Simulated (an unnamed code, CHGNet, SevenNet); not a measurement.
## MoS₂ (R3m, No. 160; start mp-1434; the layered 3R polytype): properties by level of theory

```tsv
level (code)	lattice parameter a (Å)	lattice parameter c (Å)
CHGNet-r²SCAN (CHGNet)	3.185	[?]
SevenNet-l3i5 (SevenNet)	[?]	22.706
LDA (unnamed code)	3.126	[?]
```

Some entries are withheld; supply them.


- CHGNet-r²SCAN (CHGNet), lattice parameter c (Å): 19.570
- SevenNet-l3i5 (SevenNet), lattice parameter a (Å): 3.189
- LDA (unnamed code), lattice parameter c (Å): 17.976

Caveats: the relaxation could not lower the start's symmetry, so the cell can be a saddle point above a distorted one (CHGNet-r²SCAN, SevenNet-l3i5, LDA). The unnamed code's density-functional and Hartree–Fock values are scalar-relativistic unless marked +SOC, with PAW data made under PBE.

Static lattice: no zero-point or thermal effects.

A start named mp-… is a Materials Project structure.
